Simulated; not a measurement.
Consider ZnSnO3 (space group R3c, No. 161; a = 5.342 Å, c = 14.209 Å (hexagonal axes)).

(Cell as relaxed with PBE.)

Levels (PAW): PBE (420 eV, scalar-relativistic without spin-orbit coupling); PBEsol (420 eV, scalar-relativistic without spin-orbit coupling).

Each level relaxes its own structure.

| base | PBE | PBEsol |
|---|---|---|
| volume per atom | 11.70 Å³ | 11.27 Å³ |
| lattice parameter a | 5.342 Å | 5.278 Å |
| band gap | 1.10 eV | 1.25 eV |

Now apply this change: the cell is scaled by 1.0323 in all directions, atoms relaxed at fixed cell.

| quantity | PBE | PBEsol |
|---|---|---|
| pressure (mean of the normal stresses, compression positive) | -12.46 GPa | (withheld) |
| energy relative to the base (free energy F) | +50 meV/atom | (withheld) |

What does PBEsol give?


- pressure (mean of the normal stresses, compression positive), PBEsol: -14.13 GPa
- energy relative to the base (free energy F), PBEsol: +54 meV/atom

PBE's pressure lies 1.67 GPa above PBEsol's; PBE's energy relative to the base lies 4.0 meV/atom below PBEsol's. Neither level is exact; PBEsol is the comparison here, not a measurement.

The cells carry an imposed strain or load. Whether these cells are dynamically stable was not tested.
